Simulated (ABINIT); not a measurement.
Worked example: self-consistent single point of CoO (R3m, 4 atoms in the cell) in ABINIT.

Level of theory: PBE, norm-conserving pseudopotentials (PseudoDojo nc-sr-05 PBE standard) (plane waves; ABINIT).

```
CELL_PARAMETERS angstrom
      4.23870     2.11935     2.11935
      2.11935     4.23870     2.11935
      2.11935     2.11935     4.23870
ATOMIC_POSITIONS crystal
  Co 0.00341 0.00341 0.00341
  Co 0.50000 0.50000 0.50000
  O  0.25000 0.25000 0.25000
  O  0.75000 0.75000 0.75000
```
Moments meant for the start (each program seeds them in its own way; μB, in the order of the atoms Co Co O O): 3.0 -3.0 0.0 0.0.

Reference input (self-consistent single point, DFT, PBE, plane waves, norm-conserving pseudopotentials (PseudoDojo nc-sr-05 PBE standard)): pseudos = [Co.upf, O.upf]; ecut = 48 Ha; nsppol = 2; occopt = 3; tsmear = 0.00183747 Ha; ngkpt = 4 4 4; nshiftk = 1; shiftk = 0 0 0; potentials = PseudoDojo nc-sr-05 PBE standard; nband = 30; kptopt = 1; nstep = 60. This run's input differs from it in these lines:

```diff
@@ -32,3 +32,3 @@
 nstep 60
-toldfe 1.0e-09
+toldfe 3.7e-14
 prtwf 0
```

Output (repeated stretches shortened):

```
--- !BeginCycle
solver: {iscf: 7, nstep: 60, nline: 4, wfoptalg: 0, }
tolerances: {toldfe: 3.70E-14, }
...

     iter   Etot(hartree)     deltaE(h) residm    vres2    magn
 ETOT  1  -338.34356703773    -3.38E+02 3.50E-01 6.51E+03 0.286
 ETOT  2  -335.87680892495     2.47E+00 4.42E-02 1.67E+05 1.915
 ETOT  3  -337.08203835583    -1.21E+00 1.72E-02 1.36E+05 2.579
 ETOT  4  -338.73031394384    -1.65E+00 7.56E-02 2.50E+04 1.462
 ETOT  5  -338.98939119219    -2.59E-01 2.19E-03 6.12E+03 0.784
   [... 51 lines left out ...]
 ETOT 57  -339.07586090084     2.84E-13 5.24E-12 1.19E-19 0.001
   [... lines left out ...]
psp_core            :  8.92992653609372E+00
local_psp           : -2.75811526434035E+02
non_local_psp       : -4.34041130920065E+01
internal            : -3.39074045288542E+02
'-kT*entropy'       : -1.81561229249873E-03
total_energy        : -3.39075860900835E+02
total_energy_eV     : -9.22672340863258E+03
band_energy         : -3.04789313445553E+01
...

-Cartesian components of stress tensor (GPa)         [Pressure= -1.7570E+00 GPa]
- sigma(1 1)=  1.75695920E+00  sigma(3 2)= -3.51733581E+00
- sigma(2 2)=  1.75695920E+00  sigma(3 1)= -3.51733581E+00
- sigma(3 3)=  1.75695920E+00  sigma(2 1)= -3.51733581E+00

 Calculation completed.
```

The run ended formally unconverged after 60 iterations: toldfe = 3.7e-14 Ha is at the rounding noise of double precision for a total energy of this size. The density and energy had in fact settled, as the tiny vres2 and deltaE at iteration 57 show.

The starting cell has typed, rounded lattice constants, without a prior relaxation at this level. Its lattice was rescaled by up to half a per cent. One atom was moved a little off its site on purpose.

Cost on one core of a shared machine: roughly 7 min.
